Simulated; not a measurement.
# KMgF3: response to strain

Consider KMgF₃ in the cubic perovskite structure (space group Pm-3m, No. 221; a = 4.054 Å).

Strains are applied to the cell and any free atomic positions relax.

Method: Kohn–Sham DFT with the PBE functional, run with PAW and 420 eV plane waves, no spin-orbit coupling.

Notes on the quantities. energy relative to the base: free energy F.

| variant | energy relative to the base | shortest interatomic distance | pressure | smallest direct gap | band gap |
|---|---|---|---|---|---|
| base | 0 meV/atom | 2.027 Å | 0.01 GPa | 7.28 eV | 6.96 eV |
| isotropic strain +0.60 % | +0.9 meV/atom | 2.039 Å | -1.14 GPa | 7.15 eV | 6.83 eV |
| isotropic strain +1.20 % | +3.4 meV/atom | 2.051 Å | -2.19 GPa | 7.03 eV | 6.71 eV |
| isotropic strain +1.80 % | +7.5 meV/atom | 2.064 Å | -3.15 GPa | 6.90 eV | 6.59 eV |
| isotropic strain +2.40 % | +13 meV/atom | 2.076 Å | -4.02 GPa | 6.79 eV | 6.47 eV |
| isotropic strain +3.00 % | +20 meV/atom | 2.088 Å | -4.82 GPa | 6.67 eV | 6.36 eV |

Stability against distortions was not tested.
